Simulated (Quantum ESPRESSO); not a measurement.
## Worked example: self-consistent single point of CoSb3 (Im-3, 16 atoms in the cell) in Quantum ESPRESSO

Level of theory: PBE, PSlibrary ultrasoft (PBE) pseudopotentials (plane waves; Quantum ESPRESSO).

Input as run:

```fortran
&CONTROL
    calculation = 'scf'
    prefix = 'pwscf'
    outdir = './work'
    pseudo_dir = './'
    tprnfor = .true.
    tstress = .true.
/
&SYSTEM
    ibrav = 0
    nat = 16
    ntyp = 2
    ecutwfc = 50
    ecutrho = 300
    occupations = 'smearing'
    smearing = 'fd'
    degauss = 0.0073499
/
&ELECTRONS
    conv_thr = 1.0e-11
/
ATOMIC_SPECIES
Co    58.9332  Co.pbe-n-rrkjus_psl.1.0.0.UPF
Sb   121.7600  Sb.pbe-n-rrkjus_psl.1.0.0.UPF
ATOMIC_POSITIONS {crystal}
Co    0.0000000000    0.0000000000    0.5000000000
Co    0.5000000000    0.5000000000    0.5000000000
Co    0.0000000000    0.5000000000    0.0000000000
Co    0.5000000000    0.0000000000    0.0000000000
Sb    0.8412600000    0.1751100000    0.3338500000
Sb    0.1587400000    0.8248900000    0.6661500000
Sb    0.8412600000    0.5074100000    0.6661500000
Sb    0.1587400000    0.4925900000    0.3338500000
Sb    0.3338500000    0.8412600000    0.1751100000
Sb    0.6661500000    0.1587400000    0.8248900000
Sb    0.6661500000    0.8412600000    0.5074100000
Sb    0.3338500000    0.1587400000    0.4925900000
Sb    0.1751100000    0.3338500000    0.8412600000
Sb    0.8248900000    0.6661500000    0.1587400000
Sb    0.5074100000    0.6661500000    0.8412600000
Sb    0.4925900000    0.3338500000    0.1587400000
K_POINTS {automatic}
4 4 4  0 0 0
CELL_PARAMETERS {angstrom}
  -4.5265950000     4.5265950000     4.5265950000
   4.5265950000    -4.5265950000     4.5265950000
   4.5265950000     4.5265950000    -4.5265950000
```

Output (repeated stretches shortened):

```
     file Co.pbe-n-rrkjus_psl.1.0.0.UPF: wavefunction(s)  3D renormalized
     file Sb.pbe-n-rrkjus_psl.1.0.0.UPF: wavefunction(s)  5S renormalized
     Message from routine setup:
     using ibrav=0 with symmetry is DISCOURAGED, use correct ibrav instead
     G-vector sticks info
     --------------------
     sticks:   dense  smooth     PW     G-vecs:    dense   smooth      PW
     Sum        4941    3301    977               219783   119687   19381

     bravais-lattice index     =            0
     lattice parameter (alat)  =      14.8160  a.u.
     unit-cell volume          =    2503.6379 (a.u.)^3
     number of atoms/cell      =           16
     number of atomic types    =            2
     number of electrons       =        96.00
     number of Kohn-Sham states=           58
     kinetic-energy cutoff     =      50.0000  Ry
     charge density cutoff     =     300.0000  Ry
     scf convergence threshold =      1.0E-11
     mixing beta               =       0.7000
     number of iterations used =            8  plain     mixing
     Exchange-correlation= PBE
                           (   1   4   3   4   0   0   0)

     crystal axes: (cart. coord. in units of alat)
               a(1) = (  -0.577350   0.577350   0.577350 )
               a(2) = (   0.577350  -0.577350   0.577350 )
               a(3) = (   0.577350   0.577350  -0.577350 )

     reciprocal axes: (cart. coord. in units 2 pi/alat)
               b(1) = (  0.000000  0.866025  0.866025 )
               b(2) = (  0.866025  0.000000  0.866025 )
               b(3) = (  0.866025  0.866025  0.000000 )

     ./Co.pbe-n-rrkjus_psl.1.0.0.UPF
     Pseudo is Ultrasoft + core correction, Zval =  9.0
     Using radial grid of 1193 points,  6 beta functions with:
     Q(r) pseudized with 0 coefficients

     ./Sb.pbe-n-rrkjus_psl.1.0.0.UPF
     Pseudo is Ultrasoft + core correction, Zval =  5.0
   [... lines left out ...]
        14        Sb     tau(  14) = (  -0.0000000   0.1832972   0.7692038  )
        15        Sb     tau(  15) = (   0.5773503   0.3940531   0.1918535  )
        16        Sb     tau(  16) = (  -0.0000000   0.1832972   0.3854968  )

     number of k points=     8  Fermi-Dirac smearing, width (Ry)=  0.0073
                       cart. coord. in units 2pi/alat
        k(    1) = (   0.0000000   0.0000000   0.0000000), wk =   0.0312500
        k(    2) = (   0.2165064   0.2165064   0.0000000), wk =   0.3750000
        k(    3) = (  -0.4330127  -0.4330127   0.0000000), wk =   0.1875000
        k(    4) = (   0.4330127   0.2165064   0.2165064), wk =   0.7500000
        k(    5) = (   0.4330127   0.4330127   0.4330127), wk =   0.0625000
        k(    6) = (   0.0000000   0.0000000   0.4330127), wk =   0.1875000
        k(    7) = (  -0.8660254  -0.2165064  -0.2165064), wk =   0.3750000
        k(    8) = (  -0.8660254  -0.8660254  -0.8660254), wk =   0.0312500

     Dense  grid:   219783 G-vectors     FFT dimensions: (  81,  81,  81)

     Smooth grid:   119687 G-vectors     FFT dimensions: (  72,  72,  72)

     Initial potential from superposition of free atoms

     starting charge      95.9915, renormalised to      96.0000
     Self-consistent Calculation

     iteration #  1     ecut=    50.00 Ry     beta= 0.70
     Davidson diagonalization with overlap
     ethr =  1.00E-02,  avg # of iterations =  2.2

     total energy              =    -535.93281529 Ry
     estimated scf accuracy    <       9.74876724 Ry

     iteration #  2     ecut=    50.00 Ry     beta= 0.70
     Davidson diagonalization with overlap
     ethr =  1.00E-02,  avg # of iterations =  9.1

     total energy              =    -535.29794154 Ry
     estimated scf accuracy    <     185.41280088 Ry

     iteration #  3     ecut=    50.00 Ry     beta= 0.70
     Davidson diagonalization with overlap
     ethr =  1.00E-02,  avg # of iterations =  6.1

     total energy              =    -543.34241068 Ry
     estimated scf accuracy    <       6.67104648 Ry

   [... 40 blocks of this kind left out ...]

     iteration # 44     ecut=    50.00 Ry     beta= 0.70
     Davidson diagonalization with overlap
     ethr =  1.00E-13,  avg # of iterations =  1.0

     total energy              =    -543.42884016 Ry
     estimated scf accuracy    <          3.2E-11 Ry

     iteration # 45     ecut=    50.00 Ry     beta= 0.70
     Davidson diagonalization with overlap
     ethr =  1.00E-13,  avg # of iterations =  1.0
     End of self-consistent calculation

          k = 0.0000 0.0000 0.0000 ( 14915 PWs)   bands (ev):

    -4.4379  -1.9519  -1.9519  -1.4491  -1.4491  -1.4491  -1.1616  -1.1616
    -1.1616  -0.5576  -0.5576  -0.5576   3.1305   3.3902   3.3902   4.3853
     4.3853   4.3853   4.5045   4.5045   4.5045   4.8359   5.4373   5.4373
     5.4373   6.3191   6.3191   6.3521   6.3521   6.3521   6.4262   6.4262
     6.4262   6.5560   6.5560   6.5560   6.8171   6.8171   6.8171   6.8777
     6.8777   6.8777   6.9269   6.9269   7.4707   7.4707   7.5543   8.2207
     8.4502   8.4502   8.4502   8.9304   8.9304   9.8721   9.8721   9.8721
    10.2677  10.2677

          k = 0.2165 0.2165 0.0000 ( 14973 PWs)   bands (ev):

    -4.2278  -2.6302  -2.2082  -1.6837  -1.6471  -1.5633  -1.2704  -1.1502
    -0.8038  -0.0941   0.1051   0.1791   3.0781   3.1128   3.5298   3.8917
     3.9549   4.0537   4.0661   4.6990   5.0305   5.1732   5.3098   5.4738
     5.4877   5.7889   5.8696   5.9121   5.9537   6.3416   6.3744   6.4267
     6.4950   6.5229   6.6259   6.7002   6.7267   6.7550   6.8118   6.9011
     7.0628   7.0850   7.1358   7.2317   7.3458   7.5259   7.5501   7.6153
     8.5688   8.8540   9.0597   9.0788   9.3745   9.6856   9.8789  10.3119
    10.4132  10.5594

   [... 6 blocks of this kind left out ...]

     the Fermi energy is     8.2170 ev

!    total energy              =    -543.42884016 Ry
     estimated scf accuracy    <          8.6E-14 Ry
     smearing contrib. (-TS)   =      -0.00229754 Ry
     internal energy E=F+TS    =    -543.42654262 Ry

     The total energy is F=E-TS. E is the sum of the following terms:
     one-electron contribution =     -93.94857374 Ry
     hartree contribution      =     123.52815421 Ry
     xc contribution           =    -278.08954069 Ry
     ewald contribution        =    -294.91658240 Ry

     convergence has been achieved in  45 iterations

     Forces acting on atoms (cartesian axes, Ry/au):

     atom    1 type  1   force =     0.00000000    0.00000000    0.00000000
     atom    2 type  1   force =     0.00000000    0.00000000    0.00000000
     atom    3 type  1   force =    -0.00000000   -0.00000000   -0.00000000
     atom    4 type  1   force =     0.00000000    0.00000000    0.00000000
     atom    5 type  2   force =    -0.00070191   -0.00000000   -0.00261667
     atom    6 type  2   force =     0.00070191   -0.00000000    0.00261667
     atom    7 type  2   force =     0.00070191   -0.00000000   -0.00261667
     atom    8 type  2   force =    -0.00070191   -0.00000000    0.00261667
     atom    9 type  2   force =    -0.00261667   -0.00070191   -0.00000000
     atom   10 type  2   force =     0.00261667    0.00070191   -0.00000000
     atom   11 type  2   force =    -0.00261667    0.00070191   -0.00000000
     atom   12 type  2   force =     0.00261667   -0.00070191    0.00000000
     atom   13 type  2   force =    -0.00000000   -0.00261667   -0.00070191
     atom   14 type  2   force =     0.00000000    0.00261667    0.00070191
     atom   15 type  2   force =    -0.00000000   -0.00261667    0.00070191
     atom   16 type  2   force =    -0.00000000    0.00261667   -0.00070191

     Total force =     0.009385     Total SCF correction =     0.000000

          total   stress  (Ry/bohr**3)                   (kbar)     P=       16.35
   0.00011116   0.00000000   0.00000000           16.35        0.00        0.00
   0.00000000   0.00011116   0.00000000            0.00       16.35        0.00
   0.00000000   0.00000000   0.00011116            0.00        0.00       16.35

   JOB DONE.
```

The run converged in 45 iterations.

The starting cell comes from a database of computed structures (which also holds hypothetical and non-ambient phases and stackings), without a prior relaxation at this level. Spin polarisation is off.

Cost on one core of a shared machine: roughly 10 min.
